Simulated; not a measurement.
The reference is AgI in the rock salt structure (space group Fm-3m, No. 225; a = 6.031 Å; a model cell, its experimental status unchecked).

Now apply this change: the cell is scaled by 1.0202 in all directions, atoms relaxed at fixed cell.

Levels (PAW): PBE-D3(BJ) (420 eV, spin-orbit coupling left out); PBE+SOC (420 eV, noncollinear with spin-orbit coupling).

The geometry is relaxed with PBE-D3(BJ).

PBE-D3(BJ) lowest conduction level above the VBM at special points: X 0.72 eV; Γ 0.99 eV; U 2.12 eV; K 2.12 eV
PBE-D3(BJ) electron mass: 0.43 mₑ along k, 0.23 mₑ across (off the special points)
PBE-D3(BJ) width of the top valence band: 2.35 eV

**Question.** What does PBE+SOC give at this geometry for the lowest conduction level above the VBM at special points, electron mass and width of the top valence band?

**Answer.** The lowest conduction level above the VBM at special points becomes X 0.47 eV; Γ 0.75 eV; U 1.87 eV; K 1.87 eV (PBE-D3(BJ): X 0.72 eV; Γ 0.99 eV; U 2.12 eV; K 2.12 eV); the electron mass goes from 0.43 mₑ along k, 0.23 mₑ across (off the special points) to 0.43 mₑ along k, 0.23 mₑ across (at X); the width of the top valence band falls by 0.05 eV (2.35 eV → 2.30 eV).

Single points use the geometry relaxed with PBE-D3(BJ). Differences between runs with and without spin-orbit coupling are approximate. Spin-orbit coupling, missing from the scalar runs, can matter with I. The levels and masses belong to the bands next to the band gap. The cells carry an imposed strain or load. Effective masses come from finite differences of ±0.01 Å⁻¹. Along k means along the line from Γ to the band edge. Stability against distortions was not tested. The base started in Pnma and relaxed to Fm-3m at this level. This is not the structure that AgI has at room temperature and ambient pressure.
